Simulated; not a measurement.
**MgTe: strain along the normal**

MgTe (zinc blende, F-43m, 32.280 Å³/atom at rest) under an equal strain ε in the (111) plane with the normal axis free, as in a coherent film. LDA in a plane-wave DFT program (PAW, default set), 420 eV, 9×9×9 Γ-centred mesh, Fermi-Dirac smearing 0.05 eV; ions are relaxed within the symmetry of each cell.

Here s stands for strain and y for normal strain.

| strain (%) | normal strain (%) |
|---|---|
| -1.25 | 1.11 |
| -0.83 | 0.74 |
| -0.42 | 0.38 |
| 0.00 | 0.00 |
| 0.42 | -0.35 |
| 0.83 | -0.71 |
| 1.25 | -1.07 |
| 2.50 | ? |

Fit y of the 7 rows that show it with a straight line. Means: s 0, y 0.014. About the means, the sum of products is -4.2351 and the sum of squares of s is 4.8556; the slope is their ratio. Least squares gives y = 0.014 - 0.8722·s. Residuals (row less fit): 0.006, 0.002, 0.000, -0.014, 0.002, 0.000, 0.006; standard error 0.007 (degrees of freedom: 5). The slope, -0.87, is the elastic response of the normal axis.

Task: What does the fit predict for y at s = 2.50, and how far is the calculated value from it?

Result: y = 0.014 - 0.8722 × 2.50 = -2.167%. The calculation gives -2.15%, 0.017% above the prediction (0.5 % of the range of y in the table). The row lies outside the fitted rows, so this is an extrapolation. From the scatter of the fitted rows alone, a prediction at this place has a standard error of 0.012%, so the miss is 1.4 times that. The unstrained row alone lies 0.014% below the line, while the strained rows keep within 0.006%: a small offset between the relaxed cells, not elasticity. A miss of about that size is no clear sign of curvature.

MgTe stands in this structure, whereas wurtzite is the usual form. Rows are the converged runs of the series near zero and its far end; series whose fitted rows scatter by over a few per cent of the range, as at a crossing or softening among them, aren't shown in this form. Most that stay on the fit to the last digits aren't either.
